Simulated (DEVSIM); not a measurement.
Device: TiN/SiO2/p-Si capacitor, at 300 K.

Layer 1 from the left is SiO2, thickness (nm) 28.0. Layer 2 from the left is Si, thickness (nm) 1700, Na (cm⁻³) 1.1e17.

Metal gate on the left, work function 4.7 eV. Fixed charge at the semiconductor interface 1.1e12 cm⁻² (in units of +e); interface traps 9.2e10 cm⁻² eV⁻¹, uniform in energy, neutral level at 0.7 of the gap above the valence band.

The device is made up for the run: typed textbook-type constants, with dimensions and the other settings drawn at random. Values at 300 K.

SiO2: gap (eV) 9, affinity (eV) 0.9, permittivity 3.9. Si: gap (eV) 1.124, affinity (eV) 4.05, permittivity 11.7, Nc (cm⁻³) 2.86e19, Nv (cm⁻³) 3.1e19.

Model (solved in DEVSIM): 1D Poisson equation in equilibrium, Boltzmann statistics, complete ionisation; no quantum confinement or tunnelling. Metal contacts follow the ideal Schottky-Mott rule: no Fermi-level pinning, no interface dipoles.

### Question
What does the simulation give for the flat-band voltage, the minimum of the low-frequency capacitance?

### Answer
flat-band voltage -1.83 V; minimum of the low-frequency capacitance 0.0639 μF/cm².
